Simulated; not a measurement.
Start from Mo in the bcc (W type) structure (space group Im-3m, No. 229; a = 3.161 Å; relaxed with 0.1 eV smearing). Axes: x, y, z lie along the cube axes.

(Cell as relaxed with PBE.)

Levels (PAW): PBE (420 eV, scalar-relativistic without spin-orbit coupling); r2SCAN (500 eV, no SOC).

Each level relaxes its own structure.

```tsv
base	PBE	r2SCAN
volume per atom	15.79 Å³	15.64 Å³
lattice parameter a	3.161 Å	3.151 Å
band gap	zero	zero
```

It is then changed as follows: tensor shear ε_xy = −2.69 % (engineering shear γ = -0.0538), atoms relaxed at fixed cell.

```csv
quantity,PBE,r2SCAN
energy relative to the base (free energy F),+14 meV/atom,+15 meV/atom
shortest interatomic distance,2.689 Å,2.680 Å
band gap,zero,zero
"pressure (mean of the normal stresses, compression positive)",0.6 GPa,0.6 GPa
```

PBE's energy relative to the base lies 0.6 meV/atom below r2SCAN's; PBE's shortest interatomic distance lies 0.009 Å above r2SCAN's (0.3 %); the two agree on the band gap and pressure. Neither level is exact; r2SCAN is the comparison here, not a measurement.

The cells carry an imposed strain or load. Whether these cells are dynamically stable was not tested. All final runs are without spin polarisation.
